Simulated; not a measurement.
Start of a relaxation of (ZnSe)6/(CdSe)2 wurtzite (11-20) superlattice on ZnSe (ZnSe held in this type, which need not be the stable form):

```xyz
32
Lattice="7.0103 0.0000 0.0000 0.0000 6.6466 0.0000 0.0000 0.0000 16.7633" Properties=species:S:1:pos:R:3 pbc="T T T"
Zn     0.0000     0.0000     0.0000
Se     0.0000     2.4991     0.0000
Zn     4.6735     3.3233     0.0000
Se     4.6735     5.8225     0.0000
Zn     3.5051     0.0000     2.0239
Se     3.5051     2.4991     2.0239
Zn     1.1684     3.3233     2.0239
Se     1.1684     5.8225     2.0239
Zn     0.0000     0.0000     4.0477
Se     0.0000     2.4991     4.0477
Zn     4.6735     3.3233     4.0477
Se     4.6735     5.8225     4.0477
Zn     3.5051     0.0000     6.0716
Se     3.5051     2.4991     6.0716
Zn     1.1684     3.3233     6.0716
Se     1.1684     5.8225     6.0716
Zn     0.0000     0.0000     8.0955
Se     0.0000     2.4991     8.0955
Zn     4.6735     3.3233     8.0955
Se     4.6735     5.8225     8.0955
Zn     3.5051     0.0000    10.1194
Se     3.5051     2.4991    10.1194
Zn     1.1684     3.3233    10.1194
Se     1.1684     5.8225    10.1194
Cd     0.0000     0.0000    12.2863
Se     0.0000     2.4991    12.2863
Cd     4.6735     3.3233    12.2863
Se     4.6735     5.8225    12.2863
Cd     3.5051     0.0000    14.5963
Se     3.5051     2.4991    14.5963
Cd     1.1684     3.3233    14.5963
Se     1.1684     5.8225    14.5963
```

The numbers are results of PBE (plane waves to 420 eV, PAW), not measurements. No spin–orbit coupling. Its k-point mesh 4×4×2, Fermi–Dirac width 0.01 eV.

Held fixed: cell quantities a, b, angles; free forces relaxed under 0.02 eV/Å.

### Question
What does it relax into, and how much energy is released?

### Answer
The energy falls by 0.886 eV, and the end has space group Pca2_1, which the start had and the run cannot lower.

```xyz
32
Lattice="7.0103 0.0000 0.0000 0.0000 6.6466 0.0000 0.0000 0.0000 16.8674" Properties=species:S:1:pos:R:3 pbc="T T T"
Zn    -0.0372    -0.0030     0.0495
Se     0.0049     2.4613     0.0723
Zn     4.7107     3.3203     0.0495
Se     4.6687     5.7846     0.0723
Zn     3.4959    -0.0111     2.0719
Se     3.5073     2.4716     2.0437
Zn     1.1777     3.3123     2.0719
Se     1.1662     5.7949     2.0437
Zn    -0.0019    -0.0156     4.0703
Se     0.0015     2.4720     4.0884
Zn     4.6754     3.3077     4.0703
Se     4.6720     5.7953     4.0884
Zn     3.5033    -0.0156     6.1119
Se     3.5067     2.4720     6.0938
Zn     1.1703     3.3077     6.1119
Se     1.1668     5.7953     6.0938
Zn    -0.0093    -0.0111     8.1103
Se     0.0021     2.4716     8.1386
Zn     4.6828     3.3123     8.1103
Se     4.6714     5.7949     8.1386
Zn     3.4680    -0.0030    10.1328
Se     3.5100     2.4613    10.1099
Zn     1.2055     3.3203    10.1328
Se     1.1635     5.7846    10.1099
Cd    -0.0138    -0.0061    12.3430
Se     0.2252     2.6274    12.2990
Cd     4.6873     3.3173    12.3430
Se     4.4484     5.9507    12.2990
Cd     3.4914    -0.0061    14.7067
Se     3.7303     2.6274    14.7507
Cd     1.1822     3.3173    14.7067
Se     0.9432     5.9507    14.7507
```
